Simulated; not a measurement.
Start of a relaxation of (SrTiO3)1/(KTaO3)5 cubic perovskite (001) superlattice on KTaO3 (untilted, as the cell's symmetry holds it, where a distortion can lie lower):

```yaml
crystal:
  lattice:
    - [4.02460, 0.00000, 0.00000]
    - [0.00000, 4.02460, 0.00000]
    - [0.00000, 0.00000, 23.99478]
  atoms:
    - { symbol: Sr, position: [0.00000, 0.00000, 0.00000] }
    - { symbol: O, position: [0.50000, 0.50000, 0.00000] }
    - { symbol: Ti, position: [0.50000, 0.50000, 0.08068] }
    - { symbol: O, position: [0.50000, 0.00000, 0.08068] }
    - { symbol: O, position: [0.00000, 0.50000, 0.08068] }
    - { symbol: K, position: [0.00000, 0.00000, 0.16295] }
    - { symbol: O, position: [0.50000, 0.50000, 0.16295] }
    - { symbol: Ta, position: [0.50000, 0.50000, 0.24682] }
    - { symbol: O, position: [0.50000, 0.00000, 0.24682] }
    - { symbol: O, position: [0.00000, 0.50000, 0.24682] }
    - { symbol: K, position: [0.00000, 0.00000, 0.33068] }
    - { symbol: O, position: [0.50000, 0.50000, 0.33068] }
    - { symbol: Ta, position: [0.50000, 0.50000, 0.41454] }
    - { symbol: O, position: [0.50000, 0.00000, 0.41454] }
    - { symbol: O, position: [0.00000, 0.50000, 0.41454] }
    - { symbol: K, position: [0.00000, 0.00000, 0.49841] }
    - { symbol: O, position: [0.50000, 0.50000, 0.49841] }
    - { symbol: Ta, position: [0.50000, 0.50000, 0.58227] }
    - { symbol: O, position: [0.50000, 0.00000, 0.58227] }
    - { symbol: O, position: [0.00000, 0.50000, 0.58227] }
    - { symbol: K, position: [0.00000, 0.00000, 0.66614] }
    - { symbol: O, position: [0.50000, 0.50000, 0.66614] }
    - { symbol: Ta, position: [0.50000, 0.50000, 0.75000] }
    - { symbol: O, position: [0.50000, 0.00000, 0.75000] }
    - { symbol: O, position: [0.00000, 0.50000, 0.75000] }
    - { symbol: K, position: [0.00000, 0.00000, 0.83386] }
    - { symbol: O, position: [0.50000, 0.50000, 0.83386] }
    - { symbol: Ta, position: [0.50000, 0.50000, 0.91773] }
    - { symbol: O, position: [0.50000, 0.00000, 0.91773] }
    - { symbol: O, position: [0.00000, 0.50000, 0.91773] }
```

All values below come from PBE (plane waves to 420 eV, PAW). Scalar-relativistic, without spin–orbit coupling; the runs are not spin-polarised. Its k-point mesh 9×9×2, Fermi–Dirac width 0.05 eV.

Held fixed: cell quantities a, b, angles; free forces relaxed under 0.02 eV/Å.

### Question
What does it relax into, and how much energy is released?

### Answer
The energy falls by 0.711 eV, and the end has space group P4mm, which the start had and the run cannot lower.

```yaml
crystal:
  lattice:
    - [4.02460, 0.00000, 0.00000]
    - [0.00000, 4.02460, 0.00000]
    - [0.00000, 0.00000, 24.09534]
  atoms:
    - { symbol: Sr, position: [0.00000, 0.00000, 0.00740] }
    - { symbol: O, position: [0.50000, 0.50000, 0.99838] }
    - { symbol: Ti, position: [0.50000, 0.50000, 0.08315] }
    - { symbol: O, position: [0.50000, 0.00000, 0.07745] }
    - { symbol: O, position: [0.00000, 0.50000, 0.07745] }
    - { symbol: K, position: [0.00000, 0.00000, 0.16132] }
    - { symbol: O, position: [0.50000, 0.50000, 0.16434] }
    - { symbol: Ta, position: [0.50000, 0.50000, 0.24540] }
    - { symbol: O, position: [0.50000, 0.00000, 0.24781] }
    - { symbol: O, position: [0.00000, 0.50000, 0.24781] }
    - { symbol: K, position: [0.00000, 0.00000, 0.33007] }
    - { symbol: O, position: [0.50000, 0.50000, 0.33186] }
    - { symbol: Ta, position: [0.50000, 0.50000, 0.41285] }
    - { symbol: O, position: [0.50000, 0.00000, 0.41534] }
    - { symbol: O, position: [0.00000, 0.50000, 0.41534] }
    - { symbol: K, position: [0.00000, 0.00000, 0.49764] }
    - { symbol: O, position: [0.50000, 0.50000, 0.49932] }
    - { symbol: Ta, position: [0.50000, 0.50000, 0.58032] }
    - { symbol: O, position: [0.50000, 0.00000, 0.58282] }
    - { symbol: O, position: [0.00000, 0.50000, 0.58282] }
    - { symbol: K, position: [0.00000, 0.00000, 0.66505] }
    - { symbol: O, position: [0.50000, 0.50000, 0.66678] }
    - { symbol: Ta, position: [0.50000, 0.50000, 0.74787] }
    - { symbol: O, position: [0.50000, 0.00000, 0.75032] }
    - { symbol: O, position: [0.00000, 0.50000, 0.75032] }
    - { symbol: K, position: [0.00000, 0.00000, 0.83192] }
    - { symbol: O, position: [0.50000, 0.50000, 0.83424] }
    - { symbol: Ta, position: [0.50000, 0.50000, 0.91616] }
    - { symbol: O, position: [0.50000, 0.00000, 0.91931] }
    - { symbol: O, position: [0.00000, 0.50000, 0.91931] }
```
